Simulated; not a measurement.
Step 1 of the relaxation of Mg on the Ta site in epsilon TaN, charge 0: positions (Å) and forces (eV/Å). Computed with PBE, PAW (plane waves to 420 eV). 4×4×4 Γ-centred k-points, no spin polarisation. The relaxation began from host sites. No random moves were made, so the site's symmetry is held.

```
72
Lattice="10.4545 0.0000 0.0000 -5.2273 9.0539 0.0000 0.0000 0.0000 8.7642" Properties=species:S:1:pos:R:3:forces:R:3 pbc="T T T"
Mg     0.0000     0.0000     0.0000    0.0000    0.0000    0.0000
Ta     0.0000     3.0180     1.4607   -0.2086   -0.2082   -0.2199
Ta     2.6136     1.5090     1.4607   -0.0760   -0.2848   -0.2199
N     -1.0257     1.7765     0.0000   -0.1770    0.3066    0.0000
N      2.0513     0.0000     0.0000    0.3540    0.0000    0.0000
N      1.5880     2.7505     0.0000   -0.0046   -0.0079    0.0000
Ta     0.0000     0.0000     2.9214    0.0000    0.0000    1.4892
Ta     0.0000     3.0180     4.3821    0.0184    0.0694    0.0000
Ta     2.6136     1.5090     4.3821    0.0509    0.0506    0.0000
N     -1.0257     1.7765     2.9214    0.0560   -0.0970   -0.1083
N      2.0513     0.0000     2.9214   -0.1120    0.0000   -0.1083
N      1.5880     2.7505     2.9214    0.0861    0.1492    0.1794
Ta     0.0000     0.0000     5.8428    0.0000    0.0000   -1.4892
Ta     0.0000     3.0180     7.3035   -0.2086   -0.2082    0.2199
Ta     2.6136     1.5090     7.3035   -0.0760   -0.2848    0.2199
N     -1.0257     1.7765     5.8428    0.0560   -0.0970    0.1083
N      2.0513     0.0000     5.8428   -0.1120    0.0000    0.1083
N      1.5880     2.7505     5.8428    0.0861    0.1492   -0.1794
Ta    -2.6136     4.5270     0.0000    0.0592   -0.1026    0.0000
Ta    -2.6136     7.5449     1.4607   -0.0760    0.2848   -0.2199
Ta     0.0000     6.0359     1.4607    0.0000    0.0000   -0.0371
N     -3.6393     6.3035     0.0000   -0.0046    0.0079    0.0000
N     -0.5623     4.5270     0.0000   -0.0238    0.1605    0.0000
N     -1.0257     7.2774     0.0000    0.1509   -0.0597    0.0000
Ta    -2.6136     4.5270     2.9214   -0.0178    0.0309    0.0097
Ta    -2.6136     7.5449     4.3821    0.0509   -0.0506    0.0000
Ta     0.0000     6.0359     4.3821    0.0000    0.0000    0.0000
N     -3.6393     6.3035     2.9214    0.0861   -0.1492    0.1794
N     -0.5623     4.5270     2.9214   -0.0226    0.0388    0.0240
N     -1.0257     7.2774     2.9214    0.0449    0.0002    0.0240
Ta    -2.6136     4.5270     5.8428   -0.0178    0.0309   -0.0097
Ta    -2.6136     7.5449     7.3035   -0.0760    0.2848    0.2199
Ta     0.0000     6.0359     7.3035    0.0000    0.0000    0.0371
N     -3.6393     6.3035     5.8428    0.0861   -0.1492   -0.1794
N     -0.5623     4.5270     5.8428   -0.0226    0.0388   -0.0240
N     -1.0257     7.2774     5.8428    0.0449    0.0002   -0.0240
Ta     5.2273     0.0000     0.0000   -0.1184    0.0000    0.0000
Ta     5.2273     3.0180     1.4607    0.0000    0.0000   -0.0371
Ta     7.8409     1.5090     1.4607    0.2846    0.0766   -0.2199
N      4.2016     1.7765     0.0000    0.1509    0.0597    0.0000
N      7.2786     0.0000     0.0000    0.0091    0.0000    0.0000
N      6.8152     2.7505     0.0000   -0.1271    0.1009    0.0000
Ta     5.2273     0.0000     2.9214    0.0357    0.0000    0.0097
Ta     5.2273     3.0180     4.3821    0.0000    0.0000    0.0000
Ta     7.8409     1.5090     4.3821   -0.0693    0.0188    0.0000
N      4.2016     1.7765     2.9214    0.0449   -0.0002    0.0240
N      7.2786     0.0000     2.9214   -0.1722    0.0000    0.1794
N      6.8152     2.7505     2.9214   -0.0223    0.0389    0.0240
Ta     5.2273     0.0000     5.8428    0.0357    0.0000   -0.0097
Ta     5.2273     3.0180     7.3035    0.0000    0.0000    0.0371
Ta     7.8409     1.5090     7.3035    0.2846    0.0766    0.2199
N      4.2016     1.7765     5.8428    0.0449   -0.0002   -0.0240
N      7.2786     0.0000     5.8428   -0.1722    0.0000   -0.1794
N      6.8152     2.7505     5.8428   -0.0223    0.0389   -0.0240
Ta     2.6136     4.5270     0.0000    0.0592    0.1026    0.0000
Ta     2.6136     7.5449     1.4607    0.2846   -0.0766   -0.2199
Ta     5.2273     6.0359     1.4607   -0.2086    0.2082   -0.2199
N      1.5880     6.3035     0.0000   -0.1271   -0.1009    0.0000
N      4.6650     4.5270     0.0000   -0.0238   -0.1605    0.0000
N      4.2016     7.2774     0.0000   -0.1770   -0.3066    0.0000
Ta     2.6136     4.5270     2.9214   -0.0178   -0.0309    0.0097
Ta     2.6136     7.5449     4.3821   -0.0693   -0.0188    0.0000
Ta     5.2273     6.0359     4.3821    0.0184   -0.0694    0.0000
N      1.5880     6.3035     2.9214   -0.0223   -0.0389    0.0240
N      4.6650     4.5270     2.9214   -0.0226   -0.0388    0.0240
N      4.2016     7.2774     2.9214    0.0560    0.0970   -0.1083
Ta     2.6136     4.5270     5.8428   -0.0178   -0.0309   -0.0097
Ta     2.6136     7.5449     7.3035    0.2846   -0.0766    0.2199
Ta     5.2273     6.0359     7.3035   -0.2086    0.2082    0.2199
N      1.5880     6.3035     5.8428   -0.0223   -0.0389   -0.0240
N      4.6650     4.5270     5.8428   -0.0226   -0.0388   -0.0240
N      4.2016     7.2774     5.8428    0.0560    0.0970    0.1083
```

The cell's energy here lies 0.16 eV above the relaxed end, reached after 6 steps.
